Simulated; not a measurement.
Consider SnS$_{2}$ in the CdI2 type structure (space group P-3m1, No. 164; a = 3.661 Å, c = 5.964 Å; layered, stacked along the Cartesian z axis). Axes: x lies along a and z along c of the hexagonal cell.

Method: plane-wave PAW DFT at the r2SCAN+rVV10 level (unnamed code 500 eV), spin-orbit coupling left out.

Base values:

| Item | Value |
|---|---|
| Band gap | 1.76 eV |
| Smallest direct gap | 2.23 eV |
| Volume per atom | 23.07 Å³ |

It is then changed as follows: uniaxial stress, 8 GPa tension along x, with the cell and atoms free to relax against it.

### Question
Predict the new valence-band top at Γ, band gap, smallest direct gap and volume per atom.

### Answer
The valence-band top at Γ (three highest levels, from the VBM) amounts to 0.00, -0.89, -1.21 eV; the band gap shrinks by 0.96 eV (1.76 eV → 0.80 eV); the smallest direct gap falls by 0.814 eV to 1.41 eV; the volume per atom rises by 0.781 Å³, from 23.07 Å³ to 23.86 Å³.

Load acts through the strain it causes; cell and atoms are relaxed under it. Beyond what the load breaks, stability against distortions was not tested.
